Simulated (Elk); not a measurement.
Worked example: self-consistent single point of HgI2 (Cmc2_1, 6 atoms in the cell) in Elk.

Method of the run: PBEsol, all-electron FP-LAPW, Elk's shipped species files, default APW+lo basis (Elk).

```
CELL_PARAMETERS angstrom
      2.46657    -3.70211     0.00000
      2.46657     3.70211     0.00000
      0.00000     0.00000    13.90428
ATOMIC_POSITIONS crystal
  Hg 0.65651 0.34349 0.00125
  Hg 0.34349 0.65651 0.50125
  I  0.60265 0.39735 0.63110
  I  0.39735 0.60265 0.13110
  I  0.08497 0.91503 0.37094
  I  0.91503 0.08497 0.87094
```

Reference input (self-consistent single point, DFT, PBEsol, all-electron FP-LAPW, Elk's shipped species files, default APW+lo basis): xctype = 22; stype = 0; swidth = 0.0001 Ha; ngridk = 4 4 1; rmtscf = 0.87; maxscl = 100. This run's input differs from it in these lines:

```diff
@@ -40,3 +40,3 @@
 ngridk
-  4 4 1
+  6 6 2
```

Log, with long lists cut:

```
│ Self-consistent loop started │
│ Loop number : 1 │
 total energy                :     -67765.9584126
│ Loop number : 2 │
 total energy                :     -67766.8518824
RMS change in Kohn-Sham potential (target) :   0.1904412640     (  0.1000000000E-05)
Absolute change in total energy (target)   :   0.8934698116     (  0.1000000000E-03)
│ Loop number : 3 │
 total energy                :     -67769.6556610
RMS change in Kohn-Sham potential (target) :   0.1673267990     (  0.1000000000E-05)
Absolute change in total energy (target)   :    3.027146019     (  0.1000000000E-03)
│ Loop number : 4 │
   [... lines left out ...]
Absolute change in total energy (target)   :   0.2234422427E-03 (  0.1000000000E-03)
│ Loop number : 14 │
 total energy                :     -67777.6449442
RMS change in Kohn-Sham potential (target) :   0.3590932666E-06 (  0.1000000000E-05)
Absolute change in total energy (target)   :   0.1109022123E-03 (  0.1000000000E-03)
│ Loop number : 15 │
 total energy                :     -67777.6449807
RMS change in Kohn-Sham potential (target) :   0.7579547315E-07 (  0.1000000000E-05)
Absolute change in total energy (target)   :   0.6414647214E-04 (  0.1000000000E-03)
Convergence targets achieved

│ Loop number : 16 │

Energies :
 Fermi                       :     0.526509986661E-01
 total energy                :     -67777.6449741

Density of states at Fermi energy :   0.8712932490E-05
 (states/Hartree/unit cell)

Estimated indirect band gap :   0.7762164661E-01
 from k-point     14 to k-point     13
Estimated direct band gap   :   0.8173974850E-01
 at k-point      1

Charges :
 core                        :    268.0000000
 valence                     :    104.0000000
 interstitial                :    16.92892638
 muffin-tins (core leakage)
  species :    1 (Hg)
   atom    1                 :    77.99249418     (  0.5571747379E-03)
   atom    2                 :    77.99249418     (  0.5571747379E-03)
  species :    2 (I)
   atom    1                 :    49.77102582     (  0.1488542143E-02)
   atom    2                 :    49.77102582     (  0.1488542143E-02)
   atom    3                 :    49.77201681     (  0.1488643562E-02)
   atom    4                 :    49.77201681     (  0.1488643562E-02)
 total in muffin-tins        :    355.0710736
 total calculated charge     :    371.9877584
 total charge                :    372.0000000
 error                       :   0.1224156763E-01

│ Self-consistent loop stopped │
```

The run converged in 16 iterations. The count includes the last loop, which Elk runs after its targets are met. Against the reference run the total energy falls by 5.9 meV/atom and the gap on the mesh goes from 2.151 to 2.112 eV.

The starting cell comes from a database of computed structures (which also holds hypothetical and non-ambient phases and stackings), without a prior relaxation at this level. Its lattice was rescaled by a random factor within 2.5 % of one. Spin-orbit coupling is off. Values depend on the basis (sphere radii, cutoffs, local orbitals), which need not be converged.

Cost on one core of a shared machine: roughly 4 min.
